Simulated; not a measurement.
Cubic perovskite KZnF3 was calculated with HSE06 (PAW).

Run with plane-wave cutoff 460 eV, 6×6×6 k mesh, Fermi–Dirac smearing 0.01 eV, scalar-relativistic PAW data made under PBE.

Computed points:

```json
[
 {"V (Å³/atom)": "12.892", "E − E_lowest (meV/atom)": "9.15", "P (GPa)": "4.50"},
 {"V (Å³/atom)": "13.374", "E − E_lowest (meV/atom)": "0.74", "P (GPa)": "1.19"},
 {"V (Å³/atom)": "13.571", "E − E_lowest (meV/atom)": "0.00", "P (GPa)": "0.03"},
 {"V (Å³/atom)": "13.910", "E − E_lowest (meV/atom)": "1.90", "P (GPa)": "-1.78"},
 {"V (Å³/atom)": "14.249", "E − E_lowest (meV/atom)": "7.37", "P (GPa)": "-3.35"}
]
```

Question: Estimate the bulk modulus from the pressures at 13.374 and 13.910 Å³/atom, and compare it with a fit to all energies.

Answer: B = −V dP/dV. Between V = 13.374 and 13.910 Å³/atom, dP/dV = (-1.78 − (1.19))/(13.910 − 13.374) = -5.54 GPa per Å³/atom; at the midpoint 13.642 Å³/atom this gives B ≈ 75.6 GPa. The third-order Birch–Murnaghan fit gives V0 = 13.575 Å³/atom, B0 = 77.3 GPa, B′ = 4.7, which lies 2 % above that estimate.

Measured, for comparison: bulk modulus 80 GPa (temperature not stated, no zero-point or thermal correction, (C11+2C12)/3; as tabulated in Vaitheeswaran et al. (2016), arXiv:1609.00541); equilibrium volume per atom 13.34 Å³/atom (room temperature, no zero-point or thermal correction; as tabulated in Dubrovin et al. (2021), arXiv:2110.13026). Computed less measured: bulk modulus -3.4 %, equilibrium volume per atom +1.8 %.

Note: the relaxation could not lower the start's symmetry, so the cell can be a saddle point above a distorted one.
